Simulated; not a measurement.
## C54 TiSi2 (0 0 1) on Si0.5Ge0.5, ordered in pairs of (001) planes (1 1 1), P on 4 of 4 substrate sites at each interface (film strained to the substrate, started from cuts of the bulks and a machine-learned relaxation; slabs Ge16P8Si16 and Si48Ti24, which can lie off the formulas)

A periodic stack without vacuum, C54 TiSi2 (0 0 1) on Si0.5Ge0.5, ordered in pairs of (001) planes (1 1 1), P on 4 of 4 substrate sites at each interface (film strained to the substrate, started from cuts of the bulks and a machine-learned relaxation; slabs Ge16P8Si16 and Si48Ti24, which can lie off the formulas): substrate slab Ge16P8Si16, film Si48Ti24, surface cells [[0, -1], [2, -1]] and [[0, -1], [3, 1]], film strained by -4.8 and -4.2 %, outermost planes GeSi/GeSi and SiTi/SiTi as cut, which need not be the usual terminations and can put a slab off its formula.

The start was prepared with a machine-learned potential, and the result is one local minimum, with the in-plane cell held and forces under 0.04 eV/Å; the film can end far from its bulk form.

Computed with PBE (plane waves to 420 eV, PAW). Scalar-relativistic, without spin–orbit coupling; the runs are not spin-polarised; PBE gaps are too small against experiment. Its k-point mesh 4×4×1, Fermi–Dirac width 0.05 eV.

```
Quantity                                                                                   Result
--------------------------------------------------------------------------------  ---------------
interface area                                                                            54.4 Å²
period                                                                                    33.23 Å
heights between the nearest atoms of the two slabs at the two interfaces          1.53 and 1.54 Å
P–Ti contacts across the interfaces within 1.22 times the sum of covalent radii   10, mean 2.66 Å
P–Si contacts across the interfaces within 1.22 times the sum of covalent radii    6, mean 2.37 Å
Ge–Ti contacts across the interfaces within 1.22 times the sum of covalent radii   4, mean 2.83 Å
Si–Ti contacts across the interfaces within 1.22 times the sum of covalent radii   2, mean 3.24 Å
hole barrier (PBE)                                                                        0.10 eV
electron barrier (PBE)                                                                    0.16 eV
```

```yaml
crystal:
  lattice:
    - [7.92183, -0.00121, 0.08161]
    - [3.95577, 6.86032, 0.22354]
    - [-1.96203, 3.76693, 33.32535]
  atoms:
    - { symbol: Ge, position: [0.99552, 0.05556, 0.05133] }
    - { symbol: Ge, position: [0.43575, 0.56525, 0.04959] }
    - { symbol: P, position: [0.16036, 0.41131, 0.02300] }
    - { symbol: P, position: [0.77098, 0.92431, 0.04027] }
    - { symbol: Ge, position: [0.66223, 0.68914, 0.15210] }
    - { symbol: Ge, position: [0.16823, 0.18544, 0.15413] }
    - { symbol: Ge, position: [0.98851, 0.03288, 0.12744] }
    - { symbol: Ge, position: [0.47903, 0.53223, 0.12666] }
    - { symbol: Ge, position: [0.38896, 0.28923, 0.24909] }
    - { symbol: Ge, position: [0.89112, 0.78741, 0.25006] }
    - { symbol: Ge, position: [0.70278, 0.63285, 0.22735] }
    - { symbol: Ge, position: [0.20353, 0.13142, 0.22831] }
    - { symbol: Ge, position: [0.11550, 0.88798, 0.35063] }
    - { symbol: Ge, position: [0.60444, 0.38714, 0.34979] }
    - { symbol: Ge, position: [0.42357, 0.23547, 0.32327] }
    - { symbol: Ge, position: [0.93237, 0.73063, 0.32534] }
    - { symbol: P, position: [0.82392, 0.49627, 0.43667] }
    - { symbol: P, position: [0.44226, 0.99971, 0.45455] }
    - { symbol: Ge, position: [0.16212, 0.85388, 0.42766] }
    - { symbol: Ge, position: [0.60039, 0.36161, 0.42593] }
    - { symbol: Si, position: [0.92137, 0.58664, 0.06353] }
    - { symbol: Si, position: [0.45455, 0.10528, 0.05866] }
    - { symbol: P, position: [0.42193, 0.87358, 0.03061] }
    - { symbol: P, position: [0.77777, 0.41710, 0.04194] }
    - { symbol: Si, position: [0.66955, 0.18409, 0.15330] }
    - { symbol: Si, position: [0.16737, 0.68657, 0.15438] }
    - { symbol: Si, position: [0.99344, 0.53563, 0.13315] }
    - { symbol: Si, position: [0.48815, 0.04243, 0.13026] }
    - { symbol: Si, position: [0.38342, 0.78211, 0.25171] }
    - { symbol: Si, position: [0.88267, 0.28269, 0.25234] }
    - { symbol: Si, position: [0.71054, 0.13793, 0.22528] }
    - { symbol: Si, position: [0.21004, 0.63830, 0.22551] }
    - { symbol: Si, position: [0.10489, 0.37759, 0.34782] }
    - { symbol: Si, position: [0.60034, 0.88483, 0.34383] }
    - { symbol: Si, position: [0.42652, 0.73343, 0.32283] }
    - { symbol: Si, position: [0.92388, 0.23633, 0.32431] }
    - { symbol: P, position: [0.82070, 0.00017, 0.43503] }
    - { symbol: P, position: [0.18352, 0.54045, 0.44617] }
    - { symbol: Si, position: [0.14175, 0.30973, 0.41962] }
    - { symbol: Si, position: [0.67730, 0.83134, 0.41325] }
    - { symbol: Si, position: [0.11368, 0.14356, 0.70584] }
    - { symbol: Si, position: [0.44685, 0.47725, 0.70565] }
    - { symbol: Si, position: [0.78039, 0.81030, 0.70592] }
    - { symbol: Si, position: [0.78919, 0.14371, 0.70573] }
    - { symbol: Si, position: [0.12154, 0.47770, 0.70586] }
    - { symbol: Si, position: [0.45547, 0.81105, 0.70591] }
    - { symbol: Si, position: [0.35328, 0.44095, 0.50867] }
    - { symbol: Si, position: [0.68729, 0.76633, 0.51177] }
    - { symbol: Si, position: [0.01230, 0.10909, 0.50907] }
    - { symbol: Si, position: [0.66764, 0.44819, 0.50926] }
    - { symbol: Si, position: [0.00439, 0.78383, 0.50794] }
    - { symbol: Si, position: [0.33505, 0.12460, 0.51419] }
    - { symbol: Si, position: [0.54673, 0.22845, 0.57404] }
    - { symbol: Si, position: [0.87875, 0.56488, 0.57512] }
    - { symbol: Si, position: [0.20608, 0.90108, 0.57381] }
    - { symbol: Si, position: [0.21245, 0.23853, 0.57645] }
    - { symbol: Si, position: [0.55000, 0.56707, 0.57424] }
    - { symbol: Si, position: [0.88258, 0.90127, 0.57302] }
    - { symbol: Si, position: [0.92013, 0.35457, 0.64083] }
    - { symbol: Si, position: [0.25241, 0.68862, 0.63996] }
    - { symbol: Si, position: [0.58675, 0.02183, 0.64069] }
    - { symbol: Si, position: [0.24588, 0.35596, 0.64068] }
    - { symbol: Si, position: [0.57727, 0.68831, 0.64073] }
    - { symbol: Si, position: [0.91026, 0.02028, 0.64021] }
    - { symbol: Si, position: [0.24955, 0.97008, 0.96845] }
    - { symbol: Si, position: [0.59162, 0.30168, 0.96793] }
    - { symbol: Si, position: [0.91559, 0.64479, 0.96516] }
    - { symbol: Si, position: [0.93630, 0.96247, 0.96779] }
    - { symbol: Si, position: [0.26838, 0.28666, 0.96308] }
    - { symbol: Si, position: [0.59928, 0.62618, 0.96925] }
    - { symbol: Si, position: [0.49029, 0.26682, 0.77122] }
    - { symbol: Si, position: [0.82376, 0.60013, 0.77116] }
    - { symbol: Si, position: [0.15730, 0.93319, 0.77142] }
    - { symbol: Si, position: [0.81504, 0.26662, 0.77139] }
    - { symbol: Si, position: [0.14868, 0.59941, 0.77118] }
    - { symbol: Si, position: [0.48263, 0.93265, 0.77123] }
    - { symbol: Si, position: [0.68382, 0.05598, 0.83625] }
    - { symbol: Si, position: [0.01723, 0.38867, 0.83640] }
    - { symbol: Si, position: [0.35153, 0.72172, 0.83714] }
    - { symbol: Si, position: [0.35839, 0.05435, 0.83641] }
    - { symbol: Si, position: [0.69391, 0.39012, 0.83687] }
    - { symbol: Si, position: [0.02679, 0.72201, 0.83638] }
    - { symbol: Si, position: [0.05730, 0.18193, 0.90302] }
    - { symbol: Si, position: [0.39787, 0.50957, 0.90328] }
    - { symbol: Si, position: [0.72483, 0.84586, 0.90184] }
    - { symbol: Si, position: [0.39111, 0.17247, 0.90069] }
    - { symbol: Si, position: [0.72131, 0.50925, 0.90412] }
    - { symbol: Si, position: [0.05433, 0.84345, 0.90290] }
    - { symbol: Ti, position: [0.45125, 0.14390, 0.70604] }
    - { symbol: Ti, position: [0.78433, 0.47721, 0.70592] }
    - { symbol: Ti, position: [0.11820, 0.81055, 0.70590] }
    - { symbol: Ti, position: [0.00778, 0.44855, 0.50484] }
    - { symbol: Ti, position: [0.34395, 0.79121, 0.50486] }
    - { symbol: Ti, position: [0.67219, 0.10880, 0.50055] }
    - { symbol: Ti, position: [0.87805, 0.23467, 0.57494] }
    - { symbol: Ti, position: [0.21433, 0.56646, 0.57396] }
    - { symbol: Ti, position: [0.54586, 0.89909, 0.57558] }
    - { symbol: Ti, position: [0.58261, 0.35468, 0.64016] }
    - { symbol: Ti, position: [0.91559, 0.68863, 0.64038] }
    - { symbol: Ti, position: [0.24831, 0.02125, 0.64035] }
    - { symbol: Ti, position: [0.59548, 0.96253, 0.97179] }
    - { symbol: Ti, position: [0.93128, 0.30233, 0.97676] }
    - { symbol: Ti, position: [0.25953, 0.61938, 0.97234] }
    - { symbol: Ti, position: [0.15292, 0.26642, 0.77106] }
    - { symbol: Ti, position: [0.48597, 0.59978, 0.77120] }
    - { symbol: Ti, position: [0.81987, 0.93307, 0.77120] }
    - { symbol: Ti, position: [0.02150, 0.05567, 0.83693] }
    - { symbol: Ti, position: [0.35580, 0.38921, 0.83671] }
    - { symbol: Ti, position: [0.68847, 0.72169, 0.83671] }
    - { symbol: Ti, position: [0.72578, 0.17586, 0.90218] }
    - { symbol: Ti, position: [0.05800, 0.51140, 0.90157] }
    - { symbol: Ti, position: [0.38957, 0.84421, 0.90315] }
```
